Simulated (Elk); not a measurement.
## Short convergence ladders for Dy (P-3m1, 2 atoms in the cell)

```
Dy
1.0
    1.80398    -3.12458     0.00000
    1.80398     3.12458     0.00000
    0.00000     0.00000     5.67825
Dy
2
Direct
  0.33333   0.66667   0.25881
  0.66667   0.33333   0.75000
```
Moments meant for the start (each program seeds them in its own way; μB, in the order of the atoms Dy Dy): 5.0 5.0.

Base method: PBE, all-electron FP-LAPW, Elk's shipped species files, APW+lo basis with extra local orbitals (Elk 10.2.4).

Base settings: xctype = 20; spinpol = true; rgkmax = 7.5; swidth = 0.00367493 Ha; ngridk = 5 5 3; reducebf = 0.8; gmaxvr = 16 1/bohr; nxlo = 2; lorbcnd = true; lmaxi = 2.

Core times come from one kind of shared machine, to one figure; runs under 30 s give none.

**The k-point mesh**

The second cell is the first with its lattice scaled by 0.98.

Only quantities that move along the ladder and can be compared are tabulated.

| ngridk | free energy less the last step's (meV/atom) | energy of the compressed cell less the first (meV/atom) | net moment (μB/atom) | core time / last (rough) |
|---|---|---|---|---|
| 2 2 1 | -570.12 | -139.96 | 4.755 | – |
| 4 4 3 | 11.70 | 28.39 | 4.935 | 0.4 |
| 5 5 3 | 2.55 | 26.95 | 4.889 | 0.6 |
| 7 7 4 | 0.00 | 27.45 | 4.870 | 1 |

Coarsest ngridk that holds the free energy within 5 meV/atom: not settled: the last two steps still differ by 2.5 meV/atom, over half the tolerance, so the ladder does not show it.

Coarsest ngridk that holds the energy of the compressed cell less the first within 2 meV/atom of the last step, with all finer ones: 4 4 3, at about 0.4 of the last step's time; the step before is off by 170 meV/atom.

Coarsest ngridk that holds the net moment within 0.05 μB/atom of the last step, with all finer ones: 5 5 3; the step before is off by 0.065 μB/atom.

**The k-point mesh at a smearing width of 0.05 eV**

In this ladder: swidth = 0.00183747 Ha.

The second cell is the first with its lattice scaled by 0.98.

Only quantities that move along the ladder and can be compared are tabulated.

```csv
ngridk,free energy less the last step's (meV/atom),energy of the compressed cell less the first (meV/atom),net moment (μB/atom),core time / last (rough)
4 4 2,2.55,16.93,4.696,0.1
7 7 4,-1.04,25.82,4.859,0.3
8 8 5,1.07,28.68,4.866,0.4
12 12 7,0.00,25.06,4.855,1
```

Coarsest ngridk that holds the energy of the compressed cell less the first within 2 meV/atom: not settled: the last two steps still differ by 3.6 meV/atom, over half the tolerance, so the ladder does not show it.

Coarsest ngridk that holds the net moment within 0.05 μB/atom of the last step, with all finer ones: 7 7 4, at about 0.3 of the last step's time; the step before is off by 0.16 μB/atom.

Coarsest ngridk that holds the free energy within 2 meV/atom: not settled: the last two steps still differ by 1.1 meV/atom, over half the tolerance, so the ladder does not show it.

On the base run: the starting cell has typed, rounded lattice constants, without a prior relaxation at this level. Its lattice was rescaled by up to half a per cent. One atom was moved a little off its site on purpose. The magnetic order is the one reached from the typed start; others were not searched systematically. With U or open f shells several self-consistent states can exist. The f electrons are in the valence without U or exact exchange, which can misplace them near the Fermi level. Spin-orbit terms, which matter for f shells, are left out. Values depend on the basis (sphere radii, cutoffs, local orbitals), which need not be converged. Without a gap this mesh is coarse (it stands for a supercell whose shortest vector is 17 Å).

Left out of this page: 1 run of the series failed or unconverged.
